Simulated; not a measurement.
# Si: element substitutions

Base system: Si in the diamond structure (space group Fd-3m, No. 227; a = 5.444 Å).

Each row replaces one element on all its sites; cell and atoms are relaxed.

All numbers come from r2SCAN/PAW, no spin-orbit coupling.

```csv
variant,band gap,lattice parameter a
base,0.78 eV,10.288 bohr
Si → Fe,zero,10.253 bohr
Si → C,(withheld),(withheld)
Si → Pb,zero,13.137 bohr
```

Complete the table.


- Si → C, band gap: 4.36 eV
- Si → C, lattice parameter a: 6.728 bohr

The magnetic state is the one reached from the starting moments; the real material's order can differ, and small cells can't hold many antiferromagnetic ones. No phonon test of stability was made. As relaxed here, Fe is a hypothetical phase, not in the database extracts checked. For Pb in this form, whether it has been made was not checked. This is not the structure that Pb has at room temperature and ambient pressure.
